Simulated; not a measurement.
zinc blende GaP, (110) cell, strained to Si +2.0% (held in plane at the lattice of Si strained by +2 %): strain +1.36 and +1.28 % in plane, -0.60 % along the normal after relaxing.

```yaml
crystal:
  lattice:
    - [3.94642, 0.00000, 0.00000]
    - [0.00000, 5.57670, 0.00000]
    - [0.00000, 0.00000, 3.86996]
  atoms:
    - { symbol: Ga, position: [0.00000, 0.00117, 0.00000] }
    - { symbol: P, position: [0.50000, 0.24883, 0.00000] }
    - { symbol: Ga, position: [0.50000, 0.50117, 0.50000] }
    - { symbol: P, position: [0.00000, 0.74883, 0.50000] }
```

Methods: PBE (plane waves to 420 eV, PAW); r2SCAN (plane waves to 500 eV, PAW); PBE with spin-orbit coupling (plane waves to 420 eV, PAW); HSE06 (plane waves to 420 eV, PAW); HSE06 with spin-orbit coupling (plane waves to 420 eV, PAW). Geometries and values that name no level are of the first. Values not marked SOC have no spin–orbit coupling; PBE gaps are too small against experiment. Its k-point mesh 8×6×8, Fermi–Dirac width 0.01 eV. HSE06 ran on meshes of its own (5×4×5, 4×3×4); its edges and gaps are taken over the mesh and over extra points off it, mostly where PBE has its edges.

All levels ran on one geometry.

```
level       mesh  gap (eV)  valence edge over the mean potential (eV)  conduction edge (eV)
---------  -----  --------  -----------------------------------------  --------------------
PBE        8×6×8      1.32                                       3.27                  4.59
r2SCAN     8×6×8      1.69                                       3.08                  4.77
HSE06      5×4×5         …                                          …                     …
PBE+SOC    8×6×8      1.31                                       3.28                  4.59
HSE06+SOC  4×3×4         …                                          …                     …
```

**Question.** Complete the blanks.

**Answer.** 
- HSE06, gap (eV): 2.24
- HSE06, valence edge over the mean potential (eV): 2.84
- HSE06, conduction edge (eV): 5.07
- HSE06+SOC, gap (eV): 2.24
- HSE06+SOC, valence edge over the mean potential (eV): 2.85
- HSE06+SOC, conduction edge (eV): 5.09
